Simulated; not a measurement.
The structure below was relaxed with r2SCAN+rVV10/PAW, no spin-orbit coupling.

```
CELL_PARAMETERS angstrom
     11.53629     0.00000     0.00000
      0.00000     4.12219     0.00000
      0.00000     0.00000     4.57478
ATOMIC_POSITIONS crystal
  Sn 0.11801 0.25000 0.11537
  Sn 0.38199 0.75000 0.61537
  Sn 0.88199 0.75000 0.88463
  Sn 0.61801 0.25000 0.38463
  Se 0.85353 0.25000 0.48609
  Se 0.64647 0.75000 0.98609
  Se 0.14647 0.75000 0.51391
  Se 0.35353 0.25000 0.01391
```

Problem. Find the space group and the Wyckoff positions.

Solution. Space group Pnma (No. 62); a = 11.5363 Å, b = 4.1222 Å, c = 4.5748 Å, α = β = γ = 90.00°

| atom | site | symmetry | x | y | z |
|---|---|---|---|---|---|
| Sn | 4c | .m. | 0.1180 | 0.2500 | 0.1154 |
| Se | 4c | .m. | 0.3535 | 0.2500 | 0.0139 |

Problem. Describe the coordination.

Solution. The crystal has 8 atoms in its conventional cell. Lattice parameters: a = 11.5363 Å, b = 4.1222 Å, c = 4.5748 Å, α = β = γ = 90.00°. Sn has 3 Se at 2.756–2.771 Å (trigonal pyramidal). Se is surrounded by 3 Sn at 2.756–2.771 Å (trigonal pyramidal). (Neighbours: up to the widest gap in distance over summed covalent radii, below 1.35, at either atom; cation-cation and far metal-metal contacts left out.)

Whether these cells are dynamically stable was not tested. The cell was made from GeSe by this change: Ge → Sn.
